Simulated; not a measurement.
Start from CsPbCl3 in the cubic perovskite structure (space group Pm-3m, No. 221; a = 5.619 Å).

Now apply this change: hydrostatic tension (pressure −1 GPa).

Levels (PAW): PBEsol (420 eV, no SOC); HSE06 (420 eV, spin-orbit coupling left out).

The geometry is relaxed with PBEsol.

| Property | Result |
|---|---|
| PBEsol band gap | 2.02 eV |

Q: Predict the band gap from HSE06.

A: The band gap goes up by 0.83 eV, from 2.02 eV to 2.85 eV.

Single points use the geometry relaxed with PBEsol. The hybrid gap comes from the SCF mesh plus the semilocal run's edge points and a few special points and is an upper bound. With Pb present, leaving out spin-orbit coupling can change the band edges. Load acts through the strain it causes; cell and atoms are relaxed under it. Stability against distortions was not tested. Many cubic perovskites are stable only at high temperature; tilts and polar distortions were not tested. This is not the structure that CsPbCl3 has at room temperature and ambient pressure.
